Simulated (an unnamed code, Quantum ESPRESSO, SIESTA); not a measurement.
## Code comparison for BN (P6_3/mmc, 4 atoms in the cell)

Relaxation of cell and atoms. This is layered BN in a stacking with N directly over N, not the usual hexagonal BN, where B lies over N. No dispersion correction was used.

```yaml
crystal:
  lattice:
    - [2.47262, 0.00000, 0.00000]
    - [-1.23631, 2.14135, 0.00000]
    - [0.00000, 0.00000, 7.28384]
  atoms:
    - { symbol: B, position: [0.66667, 0.33333, 0.75000] }
    - { symbol: B, position: [0.33333, 0.66667, 0.25000] }
    - { symbol: N, position: [0.00000, 0.00000, 0.75000] }
    - { symbol: N, position: [0.00000, 0.00000, 0.25000] }
```

Shared settings, as the unnamed code writes them: kpoints.mp_grid.grid = 10 10 3; scf.occupations.method = fermi_dirac; scf.occupations.width = 0.01 eV. Potentials and cutoffs stand in the table.

| code | model | final volume (Å³/atom) | cutoff |
|---|---|---|---|
| Quantum ESPRESSO | PBE, SSSP 1.1.2 efficiency (PBE) pseudopotentials | 10.84 | 45 Ry |
| SIESTA | GGA PBE, numerical atomic orbitals DZP, PseudoDojo PBE standard norm-conserving potentials (rewritten from UPF to PSML) | 10.93 | grid 400 Ry |
| unnamed code | PBE, PAW files | 12.17 | 420 eV |

The spread over the programs that give each value: final volume within 1.33 Å³/atom. Nearly all of it lies in the layer spacing: a is 2.51 to 2.52 Å in all three, but c is 7.96 Å in Quantum ESPRESSO, 7.94 Å in SIESTA and 8.91 Å in the unnamed code. PBE alone hardly binds the layers, so small errors in the stress move c a long way. Quantum ESPRESSO's final cell, recomputed with a fresh basis, still has a stress of 0.51 GPa along c, so it isn't at its minimum. These volumes are no measure of real BN.

SIESTA uses small atom-centred bases, whose incompleteness enters pressures, forces and empty levels differently from a plane-wave cutoff. The programs treat the finite-basis stress differently while the cell relaxes: the unnamed code adds an estimate of it.

This mesh misses zone-boundary points where a band edge of such crystals can lie, so no gaps are given.

The starting cell comes from a database of computed structures (which also holds hypothetical and non-ambient phases and stackings), without a prior relaxation at this level. Its lattice was rescaled by a random factor within 2.5 % of one.

Left out of this page: ABINIT (failed or unconverged); GPAW (not drawn, or without a comparable value).

Keys are those of the unnamed code.
